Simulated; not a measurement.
A computed series for BaAg2GeS4: response to strain

Start from BaAg₂GeS₄ (space group I-42m, No. 121; a = 6.726 Å, c = 8.050 Å).

Strains are applied to the cell and any free atomic positions relax.

Computed with PBEsol, PAW, 420 eV (spin-orbit coupling left out).

Notes on the quantities. energy relative to the base: free energy F; pressure: mean of the normal stresses, compression positive.

| change | band gap | volume per atom | energy relative to the base | pressure |
|---|---|---|---|---|
| base | 0.48 eV | 22.76 Å³ | 0 meV/atom | 0.00 GPa |
| isotropic strain +0.75 % | 0.44 eV | 23.28 Å³ | +2.1 meV/atom | ___ |
| isotropic strain +1.50 % | ___ | 23.80 Å³ | +8.0 meV/atom | -2.36 GPa |
| isotropic strain +2.25 % | 0.38 eV | 24.34 Å³ | +18 meV/atom | -3.34 GPa |
| isotropic strain +3.00 % | 0.35 eV | 24.88 Å³ | +30 meV/atom | ___ |

Q: Complete the table.

A: 
- isotropic strain +0.75 %, pressure: -1.25 GPa
- isotropic strain +1.50 %, band gap: 0.41 eV
- isotropic strain +3.00 %, pressure: -4.19 GPa

Whether these cells are dynamically stable was not tested.
